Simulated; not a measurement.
# OH on monolayer 1H MoS2, one in a 3x3 cell, started at the site 'over Mo at depth 1.6 Å'

Host crystal: monolayer 1H MoS2, with a band gap (PBE, scalar-relativistic without spin-orbit coupling).

Level of theory: HSE06, at the PBE geometry (plane waves to 420 eV, PAW).

Slab: 29 atoms; k 2x2x1, smearing 0.01 eV, dipole-corrected; single point; no symmetry held, on the structure that PBE left; spin-polarised, ending with about 1.0 μB a cell; orders that need a larger cell were not tried, no spin-orbit, no U, no dispersion correction. The program's check for a lower electronic state was not made. It is one chosen start, not shown to be the lowest state of the adsorbate.

- adsorption energy against H2O(g) − ½ H2(g) at the same level: 2.80 eV
- change of the step from the bottom to the top vacuum level, against the clean slab: -0.093 eV
- height of the binding atom over the mean of the host atoms within 0.3 Å of the top one: 1.765 Å
- magnetic moment of the cell: 1.00 μB
- nearest host atoms of the binding atom: S at 1.86 Å, S at 3.13 Å, S at 3.39 Å
- note: in the relaxation the adsorbate left its starting site by 1.4 Å

A negative adsorption energy means that the adsorbate is more stable on the surface than in its reference.
